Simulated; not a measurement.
# A computed series for SnO2: alloy series

The parent structure is SnO2 in the rutile structure (space group P4_2/mnm, No. 136).

```
SnO2
1.0
    4.82754     0.00000     0.00000
    0.00000     4.82754     0.00000
    0.00000     0.00000     3.23815
Sn O
2 4
Cartesian
  0.00000   0.00000   0.00000
  2.41377   2.41377   1.61908
  1.48002   1.48002   0.00000
  3.89379   0.93375   1.61908
  0.93375   3.89379   1.61908
  3.34752   3.34752   0.00000
```

The other end (x = 1) is PbO₂ in the rutile structure (space group P4_2/mnm, No. 136): 14.82 Å³/atom, gap zero.

Pb replaces a fraction x of Sn; each row is one arrangement (x, atoms in the cell, starting space group or random), fully relaxed.

All numbers come from PBE, no spin-orbit coupling.

```tsv
Pb fraction x	volume per atom (Å³/atom)
0	12.578
0.25 (Immm, 12 atoms)	?
0.5 (P2_1/c, 12 atoms)	13.618
0.5 (I4_1md, 12 atoms)	13.626
0.5 (Cmmm, 6 atoms)	13.652
0.75 (C2/m, 12 atoms)	14.213
0.75 (Immm, 12 atoms)	14.222
0.75 (Pmmm, 12 atoms)	14.237
1	14.820
```

Problem. Fit V(x) = (1 − x) V(0) + x V(1) − b x(1 − x) with the ends held (b = 0 is Vegard's rule) to the rows shown and predict the withheld row.

Solution. Least squares on the printed values gives b = 0.24 Å³/atom, against 13.139 Å³/atom from the straight line alone (largest residual 0.022 Å³/atom); this predicts 13.094 Å³/atom, and the run gives 13.093 Å³/atom, in agreement.

Each cell is one ordered arrangement of few atoms, which overstates ordering effects compared with a random alloy. With Pb present, leaving out spin-orbit coupling can change the band edges. Stability against distortions was not tested. All final runs are without spin polarisation. Gaps under 0.05 eV, about the width of the smearing, are given as zero. A zero or small gap of Sn3PbO8, PbO2, SnPbO4 and SnPb3O8 can be the functional's error rather than a property of the material.
